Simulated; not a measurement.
A structure of Al 3C with extrinsic stacking, 10 layers off equilibrium:

```xyz
10
Lattice="2.8581 0.0000 0.0000 -1.4290 2.4752 0.0000 0.0000 0.0000 23.3363" Properties=species:S:1:pos:R:3 pbc="T T T"
Al     0.0000     0.0000     0.0000
Al     0.0000     1.6501     2.3336
Al     0.0000     3.3003     4.6673
Al     0.0000     0.0000     7.0009
Al     0.0000     1.6501     9.3345
Al     0.0000     3.3002    11.6681
Al     0.0000     0.0000    14.0018
Al     0.0000     1.6501    16.3354
Al     0.0000     3.3003    18.6690
Al     0.0000     1.6501    21.0026
```

Level of theory: PBE (plane waves to 420 eV, PAW). Scalar-relativistic, without spin–orbit coupling. Its k-point mesh 21×21×2, Fermi–Dirac width 0.05 eV.

What forces act on the atoms (eV/Å, in the order given), and what is the pressure?


```json
[
 {"atom": "Al1", "Fx": "0.000", "Fy": "0.000", "Fz": "-0.006"},
 {"atom": "Al2", "Fx": "0.000", "Fy": "0.000", "Fz": "0.069"},
 {"atom": "Al3", "Fx": "0.000", "Fy": "0.000", "Fz": "-0.024"},
 {"atom": "Al4", "Fx": "0.000", "Fy": "0.000", "Fz": "0.007"},
 {"atom": "Al5", "Fx": "0.000", "Fy": "0.000", "Fz": "0.000"},
 {"atom": "Al6", "Fx": "0.000", "Fy": "0.000", "Fz": "-0.007"},
 {"atom": "Al7", "Fx": "0.000", "Fy": "0.000", "Fz": "0.024"},
 {"atom": "Al8", "Fx": "0.000", "Fy": "0.000", "Fz": "-0.069"},
 {"atom": "Al9", "Fx": "0.000", "Fy": "0.000", "Fz": "0.006"},
 {"atom": "Al10", "Fx": "0.000", "Fy": "0.000", "Fz": "0.000"}
]
```

Pressure: 0.05 GPa.
